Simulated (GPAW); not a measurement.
# Habitual settings against a tight run: TaC (Fm-3m, 2 atoms in the cell)

Self-consistent single point.

```xyz
2
Lattice="0.0000 2.2169 2.2169 2.2169 0.0000 2.2169 2.2169 2.2169 0.0000" Properties=species:S:1:pos:R:3 pbc="T T T"
Ta     0.0000     0.0000     0.0000
C      2.2169     2.2169     2.2169
```

Method of the run: PBEsol, GPAW PAW datasets PBEsol (made by gpaw-setup) (plane waves; GPAW).

Base settings: mode = pw; ecut = 950 eV; xc = PBEsol; kpts = 10 10 10; mesh shift (steps) = 0 0 0; occupations.name = fermi-dirac; occupations.width = 0.1 eV; nbands = -8; convergence.density = 1e-05 e/electron; convergence.energy = 1e-05 eV/electron; symmetry.symmorphic = false; symmetry.tolerance = 0.0005.

Tight run (finer mesh or higher cutoff; not a proven limit): ecut: 950 eV → 1330 eV; kpts: 10 10 10 → 14 14 14; convergence.density: 1e-05 e/electron → 4e-07 e/electron; convergence.energy: 1e-05 eV/electron → 6e-11 eV/electron; convergence.eigenstates: default → 6e-15. It gave Fermi level (on the code's own zero) 14.24 eV; pressure 2.12 GPa.

Quick runs, as changes from the base:
- A: the base itself
- B: ecut: 950 eV → 570 eV; kpts: 10 10 10 → 6 6 6; occupations.name: fermi-dirac → methfessel-paxton; occupations.width: 0.1 eV → 0.5 eV; convergence.density: 1e-05 e/electron → 0.0004 e/electron; convergence.energy: 1e-05 eV/electron → 6e-05 eV/electron; occupations.order: default → 0; convergence.eigenstates: default → 6e-09
- C: ecut: 950 eV → 665 eV; xc: PBEsol → LDA; kpts: 10 10 10 → 4 4 4; kpts_shift: 0 0 0 → 0.5 0.5 0.5; occupations.name: fermi-dirac → methfessel-paxton; occupations.width: 0.1 eV → 0.5 eV; occupations.order: default → 0; potentials: GPAW PAW datasets LDA (gpaw-data 1.0.1) [LDA (Perdew-Wang 92)]
- D: ecut: 950 eV → 760 eV; xc: PBEsol → LDA; kpts: 10 10 10 → 2 2 2; convergence.density: 1e-05 e/electron → 0.0004 e/electron; convergence.energy: 1e-05 eV/electron → 6e-05 eV/electron; convergence.eigenstates: default → 6e-09; potentials: GPAW PAW datasets LDA (gpaw-data 1.0.1) [LDA (Perdew-Wang 92)]
- E: ecut: 950 eV → 475 eV; kpts: 10 10 10 → 2 2 2; kpts_shift: 0 0 0 → 0.5 0.5 0.5; convergence.density: 1e-05 e/electron → 0.0001 e/electron; convergence.energy: 1e-05 eV/electron → 6e-06 eV/electron; convergence.eigenstates: default → 6e-10
- F: ecut: 950 eV → 570 eV; kpts: 10 10 10 → 3 3 3; occupations.name: fermi-dirac → methfessel-paxton; occupations.width: 0.1 eV → 0.136 eV; convergence.density: 1e-05 e/electron → 0.0001 e/electron; convergence.energy: 1e-05 eV/electron → 6e-06 eV/electron; occupations.order: default → 0; convergence.eigenstates: default → 6e-10

Energies are extrapolated to zero smearing width, which holds to low order in the width alone.

Dashes: energy of C, D, another energy zero.

† marks runs with another functional, U, potentials or spin treatment: their distance from the tight run is not a convergence error alone.

The count of work is k-points × plane waves × bands × iterations; it is no time. 

The starting cell comes from a database of computed structures (which also holds hypothetical and non-ambient phases and stackings), without a prior relaxation at this level. Its lattice was rescaled by a random factor within 2.5 % of one. Spin polarisation is off.

```
run  energy less tight (meV/atom)  count of work / tight
---  ----------------------------  ---------------------
A                            -3.7                   0.14
B                             6.0                  0.016
C†                              –                  0.015
D†                              –                 0.0075
E                           175.4                 0.0015
F                           246.8                 0.0078
```

Among the runs at the tight run's level, the energy misses run from 3.7 to 246.8 meV/atom.
